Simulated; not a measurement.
Consider this model of amorphous Ta24B8O16.

```yaml
crystal:
  lattice:
    - [8.57689, 0.01012, 0.16662]
    - [0.01012, 8.83807, -0.04895]
    - [0.16662, -0.04895, 8.18147]
  atoms:
    - { symbol: Ta, position: [0.37977, 0.21619, 0.62453] }
    - { symbol: Ta, position: [0.83725, 0.92748, 0.14013] }
    - { symbol: Ta, position: [0.68569, 0.63869, 0.25003] }
    - { symbol: Ta, position: [0.33441, 0.51448, 0.28019] }
    - { symbol: Ta, position: [0.27841, 0.33584, 0.96180] }
    - { symbol: Ta, position: [0.04334, 0.55770, 0.06653] }
    - { symbol: Ta, position: [0.76412, 0.07404, 0.82423] }
    - { symbol: Ta, position: [0.70712, 0.19057, 0.38783] }
    - { symbol: Ta, position: [0.41692, 0.20806, 0.24804] }
    - { symbol: Ta, position: [0.08347, 0.86057, 0.38694] }
    - { symbol: Ta, position: [0.61304, 0.35761, 0.99991] }
    - { symbol: Ta, position: [0.05939, 0.21196, 0.78304] }
    - { symbol: Ta, position: [0.80763, 0.51631, 0.66046] }
    - { symbol: Ta, position: [0.29076, 0.75883, 0.97500] }
    - { symbol: Ta, position: [0.90705, 0.25179, 0.11218] }
    - { symbol: Ta, position: [0.50921, 0.90465, 0.22792] }
    - { symbol: Ta, position: [0.60145, 0.78032, 0.84208] }
    - { symbol: Ta, position: [0.15912, 0.06113, 0.12986] }
    - { symbol: Ta, position: [0.44182, 0.06191, 0.92160] }
    - { symbol: Ta, position: [0.37234, 0.84201, 0.59778] }
    - { symbol: Ta, position: [0.20321, 0.52937, 0.72192] }
    - { symbol: Ta, position: [0.74870, 0.88491, 0.50944] }
    - { symbol: Ta, position: [0.10537, 0.23541, 0.43956] }
    - { symbol: Ta, position: [0.04440, 0.83736, 0.76280] }
    - { symbol: B, position: [0.17733, 0.03028, 0.60078] }
    - { symbol: B, position: [0.96074, 0.04226, 0.58291] }
    - { symbol: B, position: [0.51191, 0.03444, 0.46694] }
    - { symbol: B, position: [0.92606, 0.05998, 0.35996] }
    - { symbol: B, position: [0.28973, 0.03146, 0.40833] }
    - { symbol: B, position: [0.14802, 0.34392, 0.20175] }
    - { symbol: B, position: [0.56191, 0.00800, 0.67118] }
    - { symbol: B, position: [0.65046, 0.11706, 0.10869] }
    - { symbol: O, position: [0.97619, 0.60128, 0.81691] }
    - { symbol: O, position: [0.76207, 0.63333, 0.47058] }
    - { symbol: O, position: [0.31927, 0.43772, 0.51977] }
    - { symbol: O, position: [0.82799, 0.29708, 0.86060] }
    - { symbol: O, position: [0.83017, 0.85696, 0.90190] }
    - { symbol: O, position: [0.49652, 0.67760, 0.08878] }
    - { symbol: O, position: [0.69998, 0.35168, 0.55953] }
    - { symbol: O, position: [0.01765, 0.39915, 0.61222] }
    - { symbol: O, position: [0.81272, 0.48782, 0.10009] }
    - { symbol: O, position: [0.91630, 0.71829, 0.22367] }
    - { symbol: O, position: [0.15517, 0.70657, 0.56293] }
    - { symbol: O, position: [0.40468, 0.66364, 0.76298] }
    - { symbol: O, position: [0.19582, 0.68361, 0.20758] }
    - { symbol: O, position: [0.46409, 0.70142, 0.38918] }
    - { symbol: O, position: [0.55590, 0.42605, 0.24998] }
    - { symbol: O, position: [0.65937, 0.54341, 0.83605] }
```

Computed with PBE, scalar-relativistic without spin-orbit coupling (plane waves to 420 eV, PAW). Neutral PBE cell, which sets pressure and energy (the geometry was relaxed beforehand on a single k-point): sampling: a 2×2×2 Γ-centred mesh; Fermi-Dirac width 0.1 eV; no spin polarisation. The usual formal charges leave 112 electrons over, so the level spacing at the Fermi energy parts defect or band states and needn't be the band gap.

Preparation: random packing, a CHGNet melt and quench, and a DFT relaxation. O atoms were pushed apart under 1.9 Å during the dynamics, to hinder bonds among them. The hot cell was widened where its pressure passed 15 GPa and brought back towards the set density. It is the lowest in DFT energy of 2 quenches. It is a model cell: composition and starting density were chosen by hand, and all elements were melted together. No dispersion term was used. Its density started from a set value of 13.76 and ended at 12.55 g/cm³. The quench (nominally 300 K/ps over its main leg) was far faster than any real one, so the model tends to hold more defects than a real film. One small periodic cell is one sample of the glass; other quenches scatter about these values. Volume and shape were free in the relaxation.

### Question
Give the pressure and the spacing of the highest filled and lowest empty levels.

### Answer

```json
{
 "Pressure on a 2×2×2 Γ-centred mesh": "0.02 GPa",
 "Largest force and stress component on that mesh (the relaxation ran on one k-point at (1/4, 1/4, 1/4))": "0.39 eV/Å and 0.1 GPa",
 "Level spacing at the Fermi energy on a 2×2×2 Γ-centred mesh (PBE)": "within the smearing (under twice its width)"
}
```

Neighbours within Ta-Ta 3.12 Å, Ta-B 2.49 Å, Ta-O 2.82 Å, B-B 1.97 Å, B-O 1.80 Å, O-O 1.58 Å count as bonded. Two cations that share two anions don't count as bonded, nor two that share one unless they lie closer than Ta-Ta 3.04 Å, Ta-B 2.42 Å, B-B 1.80 Å.
